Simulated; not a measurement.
**A constructed model of the (111) surface of fcc Ag, a layer of W in place of the third plane (bottom of the slab: a bare face, its two planes held)**

Computed with PBE (plane waves to 420 eV, PAW).

Model: 6-atom slab, 12.2 Å thick at the start with caps and adatoms (thin: gaps and levels are the slab's own), 15x15x1 mesh, Fermi-Dirac 0.1 eV, dipole correction, 2 atoms held, the rest relaxed from a start with the spacings on both sides of the W layer set wider than those between Ag planes (the energy released counts from there); held to the start's symmetry, so lower structures may exist; no spin, no spin-orbit, no U. In PBE it is, or lies within 0.01 eV a 1x1 cell of, the lowest of the 2 structures of its composition computed so far; larger cells were not tried.

```yaml
work_function_of_the_top_face: 4.18 eV
energy_released_by_relaxation: 0.077 eV
cost: roughly 2.3 core-minutes
```
